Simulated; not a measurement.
**H2O on the 1x1 (101) surface of tetragonal HfO2 (a metastable polymorph) (cut with top plane O), one in a 2x1 cell, started at the site 'over O at depth 1.5 Å'**

Host crystal: tetragonal HfO2, with a band gap (PBE, scalar-relativistic without spin-orbit coupling).

Calculation: r2SCAN, at the PBE geometry (plane waves to 500 eV, PAW).

Slab: 39 atoms, 7.6 Å thick at the start under the adsorbate (thin: gaps and levels are the slab's own); k 3x3x1, smearing 0.01 eV, dipole-corrected; single point; no symmetry held, on the structure that PBE left; no spin, no spin-orbit, no U, no dispersion correction. At the end it is bonded to Hf + O. In PBE it is, or lies within 0.03 eV of, the lowest of the starts that converged; the order may differ at this level.

| Property | Result |
|---|---|
| energy of the end state, in which the adsorbate came apart, against H2O(g) at the same level | -1.83 eV |
| change of the step from the bottom to the top vacuum level, against the clean slab | -0.44 eV |
| height of the binding atom over the mean of the top host atoms | 1.28 Å |
| note | in the relaxation the adsorbate left its starting site by 1.8 Å |

A negative adsorption energy means that the adsorbate is more stable on the surface than in its reference.
